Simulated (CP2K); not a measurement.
Band structure of BiIO (P4/nmm, 6 atoms in the cell).

```xyz
6
Lattice="4.0779 0.0000 0.0000 0.0000 4.0779 0.0000 0.0000 0.0000 9.7815" Properties=species:S:1:pos:R:3 pbc="T T T"
Bi     0.0000     2.0389     8.5421
Bi     2.0389     0.0000     1.2394
I      2.0389     0.0000     6.6562
I      0.0000     2.0389     3.1253
O      0.0000     0.0000     0.0000
O      2.0389     2.0389     0.0000
```

Computed with PBEsol, GPW, DZVP-MOLOPT-SR-GTH basis, GTH-PBE potentials (GTH_POTENTIALS) (CP2K).

Settings: CUTOFF = 450 Ry; REL_CUTOFF = 40 Ry; KPOINTS/SCHEME = MONKHORST-PACK 5 5 3; XC_FUNCTIONAL = PBE:PBESOL; Bi/BASIS_SET = DZVP-MOLOPT-SR-GTH; Bi/POTENTIAL = GTH-PBE-q5; I/BASIS_SET = DZVP-MOLOPT-SR-GTH; I/POTENTIAL = GTH-PBE-q7; O/BASIS_SET = DZVP-MOLOPT-SR-GTH; O/POTENTIAL = GTH-PBE-q6; METHOD = GPW; EPS_DEFAULT = 1e-11; EXTRAPOLATION = USE_GUESS; NGRIDS = 4.

The starting cell comes from a database of computed structures (which also holds hypothetical and non-ambient phases and stackings), without a prior relaxation at this level. Its lattice was rescaled by a random factor within 2.5 % of one. Spin-orbit coupling is off. Values carry the incompleteness of an atom-centred basis. The potentials were made for another functional than the one used.

Problem. Predict the gap along the standard path and the places of the band edges.

Solution. The gap along the path is 1.21 eV, from a point between Z and R to Γ; the smallest direct gap on it is 1.59 eV. Another conduction valley lies within 0.1 eV, so the order of the valleys is not sure.

Levels in eV from the top of the valence band on the SCF mesh, bands 15 to 19:
```csv
point,15,16,17,18,19
Γ,-0.56,-0.56,-0.47,-0.47,1.23
X,-0.69,-0.69,0.00,0.00,3.57
M,-1.42,-1.42,-0.75,-0.75,2.12
Z,-0.71,-0.51,-0.30,-0.30,1.29
R,-0.69,-0.69,0.00,0.00,3.49
A,-1.42,-1.42,-0.82,-0.82,2.48
```

Higher empty bands are left out: an atom-centred basis made for the valence describes them poorly.
